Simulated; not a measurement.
Start from GaP in the zinc blende structure (space group F-43m, No. 216; a = 5.506 Å).

Levels (PAW): PBE (420 eV, no spin-orbit coupling); r2SCAN (500 eV, no spin-orbit coupling); HSE06 (420 eV, without spin-orbit coupling); PBE+SOC (420 eV, spin-orbit coupling included).

One geometry, relaxed with PBE, under each level:

Notes on the quantities. hole mass: degenerate bands, along [100]. HSE06 band gap: from the points of a Γ-centred 6×6×6 mesh only, which can miss a band edge between them.

The valence-band top lists the three highest levels at Γ (Kramers pairs under SOC), from the VBM.

```csv
level,band gap,lowest conduction level above the VBM at special points,valence-band top at Γ,electron mass,hole mass,pressure
PBE,1.58 eV,Γ 1.58 eV; L 1.58 eV; X 1.72 eV; K 2.22 eV,"0.00, 0.00, 0.00 eV",0.10 mₑ (at Γ),"0.098, 0.40, 0.40 mₑ (at Γ)",0.01 GPa
r2SCAN,1.89 eV,Γ 2.10 eV; L 1.94 eV; X 1.97 eV; K 2.49 eV,–,"1.0 mₑ along k, 0.23 mₑ across (off the special points)","0.12, 0.38, 0.38 mₑ (at Γ)",-2.46 GPa
HSE06,___,___,–,–,–,–
PBE+SOC,1.55 eV,Γ 1.55 eV; L 1.56 eV; X 1.69 eV; K 2.19 eV,"0.00, 0.00, -0.08 eV",0.10 mₑ (at Γ),"0.13, 0.39 mₑ (at Γ)",-0.01 GPa
```

Give the withheld HSE06 results.


- HSE06, band gap: 2.35 eV (at X, on the mesh; a minimum slightly off X, as r2SCAN has, would make the true gap smaller)
- HSE06, lowest conduction level above the VBM at special points: Γ 2.53 eV; L 2.40 eV; X 2.35 eV

Single points use the geometry relaxed with PBE. Their cutoffs differ, which shifts pressures a little. The spin-orbit shifts are approximate. Masses are band curvatures over ±0.01 Å⁻¹ around the edge. Along k means along the line from Γ to the band edge. No phonon test of stability was made.
